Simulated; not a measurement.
A self-consistent single point of the (001) slab of SiNi (cut from a parent of space group no. 62; 8 atoms in the cell) with the unnamed code.

Computed with PBE (plane waves, PAW; the unnamed code).

The change in words: vacuum of 3 angstrom (first run: 12 Å). Reference geometry:
```yaml
crystal:
  lattice:
    - [3.32130, 0.00000, 0.00000]
    - [0.00000, 5.14154, 0.00000]
    - [0.00000, 0.00000, 16.65270]
  atoms:
    - { symbol: Si, position: [0.73537, 0.81944, 0.53039] }
    - { symbol: Si, position: [0.25542, 0.17288, 0.47395] }
    - { symbol: Si, position: [0.23350, 0.66338, 0.35556] }
    - { symbol: Si, position: [0.74259, 0.31783, 0.64301] }
    - { symbol: Ni, position: [0.27286, 0.50948, 0.56056] }
    - { symbol: Ni, position: [0.74715, 0.49719, 0.43585] }
    - { symbol: Ni, position: [0.74193, 0.00609, 0.39478] }
    - { symbol: Ni, position: [0.27119, 0.01372, 0.60590] }
```

Reference input (self-consistent single point, DFT, PBE, plane waves, default PAW files): kpoints.mp_grid.grid = 10 7 1; hamiltonian.xc = pbe; hamiltonian.pseudopotentials = {kind: paw} (the program's default PAW files); scf.occupations.method = cold; scf.occupations.width = 0.272 eV. This run's input differs from it in these lines:

Unnamed-code input:
```diff
@@ -4,12 +4,12 @@
     - [0.00000000, 5.14154000, 0.00000000]
-    - [0.00000000, 0.00000000, 16.65270000]
+    - [0.00000000, 0.00000000, 7.78673500]
   atoms:
-    - { symbol: Si, position: [0.73536700, 0.81943600, 0.53038700] }
-    - { symbol: Si, position: [0.25541800, 0.17288400, 0.47395200] }
-    - { symbol: Si, position: [0.23350000, 0.66337900, 0.35556100] }
-    - { symbol: Si, position: [0.74258600, 0.31782500, 0.64300600] }
-    - { symbol: Ni, position: [0.27285600, 0.50947800, 0.56056400] }
-    - { symbol: Ni, position: [0.74715400, 0.49718900, 0.43585500] }
-    - { symbol: Ni, position: [0.74193300, 1.00609300, 0.39478000] }
-    - { symbol: Ni, position: [0.27118600, 0.01371600, 0.60590200] }
+    - { symbol: Si, position: [0.73536700, 0.81943600, 0.56651800] }
+    - { symbol: Si, position: [0.25541800, 0.17288400, 0.44582600] }
+    - { symbol: Si, position: [0.23350000, 0.66337900, 0.19263500] }
+    - { symbol: Si, position: [0.74258600, 0.31782500, 0.80736500] }
+    - { symbol: Ni, position: [0.27285600, 0.50947800, 0.63105400] }
+    - { symbol: Ni, position: [0.74715400, 0.49718900, 0.36435200] }
+    - { symbol: Ni, position: [0.74193300, 0.00609300, 0.27650900] }
+    - { symbol: Ni, position: [0.27118600, 0.01371600, 0.72801400] }
 kpoints:
```

The program printed (abridged):

```
SCF iter   1: F=—  HF=-25902.315573 eV  |F-HF|=—  |Δ(HF+E_count)|=         —  Δρ=5.75e-3  dr2=4.56e-2  ethr=1.77e-3  ⟨swp⟩=6.7  Hψ=7362  notcnv=0
all-band conjugate gradients solve this SCF's bands
preconditioner: auto → LDOS
SCF iter   2: F=—  HF=-25902.334073 eV  |F-HF|=—  |Δ(HF+E_count)|=   1.85e-2  S|Δr|=    0.00e0  Δρ=1.13e-2  dr2=1.27e-1  ethr=5.18e-5  ⟨swp⟩=2.0  Hψ=3704  notcnv=0
   [... lines left out ...]
SCF iter   8: F=—  HF=-25902.314180 eV  |F-HF|=—  |Δ(HF+E_count)|=   3.00e-7  S|Δr|=    0.00e0  Δρ=2.08e-5  dr2=5.45e-7  ethr=6.44e-9  ⟨swp⟩=2.6  Hψ=2811  notcnv=0
SCF iter   9: F=—  HF=-25902.314180 eV  |F-HF|=—  |Δ(HF+E_count)|=   5.73e-8  S|Δr|=    0.00e0  Δρ=1.02e-5  dr2=1.01e-7  ethr=6.20e-10  ⟨swp⟩=2.0  Hψ=2693  notcnv=0
SCF iter  10: F=-25902.314180 eV  HF=-25902.314180 eV  |F-HF|=1.46e-8  |Δ(HF+E_count)|=   2.28e-9  S|Δr|=    0.00e0  Δρ=4.21e-6  dr2=1.83e-8  ethr=1.14e-10  ⟨swp⟩=10.2  Hψ=7824  notcnv=0
SCF 1 converged in 10 iterations: F = -25902.314180 eV  dr2 = 1.83e-8
Stability not checked (fill_not_monotonic)
Free energy (F): -25902.314180 eV
Internal energy: -25902.338760 eV  (E = F + TS)
E sigma→0 (E₀):  -25902.322373 eV
Entropy (-TS):   0.024580 eV (3.072 meV/atom)
Fermi energy:    9.510729 eV
--- Forces (eV/Å), atoms counted from 1 ---
  atom   1  Si     0.97573784    -0.07674237    -0.11160929
  atom   2  Si    -0.34889482     0.42264412    -0.58055465
  atom   3  Si     0.26732771     0.39098603     0.28618894
  atom   4  Si     0.45379152     0.12196879    -0.18275722
   [... lines left out ...]
  atom   8  Ni    -0.75502697     0.17200116    -0.24041082
--- Stress (GPa, compression-positive) ---
       -1.480937       0.032925      -1.598235
        0.032925      -2.995100       1.392275
       -1.598235       1.392274     -10.471643
  P = ⅓ Tr σ = -4.9826 GPa (-49.826 kbar)
  The stress holds the Pulay correction. Without it, at fixed plane waves, as pw.x and ABINIT print it: P = -5.0160 GPa
```

The run converged in 10 iterations. Against the reference run the free energy drops by 78.9 meV/atom and the largest force hardly changes (1.123 to 1.120 eV/Å), but it sits on another atom, and single forces change far more (atom 3 along z: 0.666 to 0.286 eV/Å). At 3 Å the slab interacts with its periodic images, so this run doesn't describe an isolated slab. With only one k-point along the normal, the size of the energy drop is not converged either.

The starting cell comes from a database of computed structures (which also holds hypothetical and non-ambient phases and stackings), without a prior relaxation at this level. The slab is cut from that crystal, and its faces are unrelaxed. Its atoms were displaced at random. Spin polarisation is off. Forces in this geometry exceed 1 eV/Å.
